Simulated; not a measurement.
**Response to strain in ZnS**

The parent structure is ZnS in the zinc blende structure (space group F-43m, No. 216; a = 5.389 Å). Axes: x, y, z lie along the cube axes.

Strains are applied to the cell and any free atomic positions relax; under biaxial strain the out-of-plane vector relaxes too.

All numbers come from DFT with r2SCAN, PAW potentials and a 500 eV plane-wave cutoff, no spin-orbit coupling.

Candidates:
(a) biaxial strain −0.50 %, plane normal [001], relaxed out of plane
(b) biaxial strain −1.00 %, plane normal [001], relaxed out of plane
(c) biaxial strain −2.50 %, plane normal [001], relaxed out of plane
(d) biaxial strain −3.00 %, plane normal [001], relaxed out of plane
(e) biaxial strain −1.50 %, plane normal [001], relaxed out of plane

Q: Order them by out-of-plane strain, lowest first.

A: (a) biaxial strain −0.50 %, plane normal [001], relaxed out of plane (+0.59 %), (b) biaxial strain −1.00 %, plane normal [001], relaxed out of plane (+1.18 %), (e) biaxial strain −1.50 %, plane normal [001], relaxed out of plane (+1.77 %), (c) biaxial strain −2.50 %, plane normal [001], relaxed out of plane (+2.92 %), (d) biaxial strain −3.00 %, plane normal [001], relaxed out of plane (+3.49 %)

Whether these cells are dynamically stable was not tested.
